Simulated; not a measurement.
Spinel ZnAl₂O₄, treated with PBE-D4 (plane waves, PAW).

Run with plane-wave cutoff 520 eV, 8×8×8 k mesh, Fermi–Dirac smearing 0.01 eV, scalar-relativistic PAW data made under PBE.

Shape and atoms are relaxed at each volume.

The direct gap at Γ against volume; x = 100 ln(V/9.536 Å³). One gap is withheld.

| V (Å³/atom) | x | gap (eV) |
|---|---|---|
| 9.155 | -4.08 | 4.329 |
| 9.345 | -2.02 | 4.174 |
| 9.536 | 0.00 | 4.024 |
| 9.727 | 1.98 | 3.877 |
| 9.918 | 3.93 | ? |

Q: Fit a straight line to the rows shown, give the volume deformation potential and predict the withheld gap.

A: Means of the 4 rows: x̄ = -1.030, ȳ = 4.1010 eV. Σ(x − x̄)(y − ȳ) = -1.5212 and Σ(x − x̄)² = 20.404, so the slope is -0.0746 eV per unit of x, and dE_g/d ln V = -7.5 eV. At x = 3.93: 4.1010 + (-0.0746) × (3.93 − (-1.030)) = 3.731 eV. The run gives 3.734 eV, 0.003 eV above the line.

Note: the bulk modulus comes from volumes at which shape and atoms were relaxed.

The program is a code for electronic structure.
